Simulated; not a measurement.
# BP, element substitutions

Consider BP in the zinc blende structure (space group F-43m, No. 216; a = 4.5202 Å).

Each row replaces one element on all its sites; cell and atoms are relaxed.

Levels (PAW): PBEsol (420 eV, no SOC); r2SCAN (500 eV, without spin-orbit coupling).

Pressures by level, all at the geometries relaxed with PBEsol:

```csv
case,PBEsol,r2SCAN
base,0.0 GPa,1.9 GPa
P → W,0.0 GPa,3.0 GPa
B → Be,0.0 GPa,2.0 GPa
P → Te,0.0 GPa,2.3 GPa
```

Single points use the geometry relaxed with PBEsol. Their cutoffs differ, which shifts pressures a little. Whether these cells are dynamically stable was not tested. As relaxed here, WB, BeP and BTe are hypothetical phases, not in the database extracts checked. All final runs are without spin polarisation. An odd electron count without spin: WB, BeP and BTe. WB has a high density of states at the Fermi level and may be magnetic at this level.
